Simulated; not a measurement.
Some atoms of an NVE trajectory of WS2 (2H layers), cell W32S64, with the crystal as the starting point [in the run: it stayed crystalline; mean temperature 1217 K (target 1250 K); density 7.58 g/cm³, volume +3 % from the start crystal's; mean pressure 0.4 GPa against a target of 0; under uneven stress (diagonal components 1.1 GPa apart)]; time step 2.0 fs, velocity Verlet. Computed with PBE + D3(BJ) (plane waves, PAW). On the run's last frame a denser k-mesh moved the forces by 0.033 eV/Å rms, the static pressure by -0.40 GPa and the free energy by -18 meV/atom, which is about how far such values are converged.

```
atom  mass (u)                  x y z (Å)                      v (Å/fs)                F (eV/Å)
----  --------  -------------------------  ----------------------------  ----------------------
S3      32.060   -0.13490 1.65760 7.55920   0.002440 -0.006492 0.005044    2.3344 0.3991 0.5151
S50     32.060   6.64480 1.68863 10.84421   -0.003908 0.003508 0.006273  -1.5558 0.3873 -1.0722
S66     32.060  7.90538 10.02023 10.81765   -0.003314 0.004622 0.002973   1.8392 -0.9086 0.0071
S77     32.060   12.87290 3.61817 4.45079  -0.009924 0.006136 -0.008930   -0.0464 0.5602 0.0740
```

### Question
Give their positions one step later.

### Answer
x' = x + vΔt + FΔt²/(2m), with 1 eV/(Å·u) = 0.0096485 Å/fs².
```
atom               x' y' z' (Å)
----  -------------------------
S3     -0.12861 1.64485 7.56960
S50    6.63605 1.69588 10.85611
S66   7.89986 10.02892 10.82361
S77    12.85303 3.63078 4.43297
```
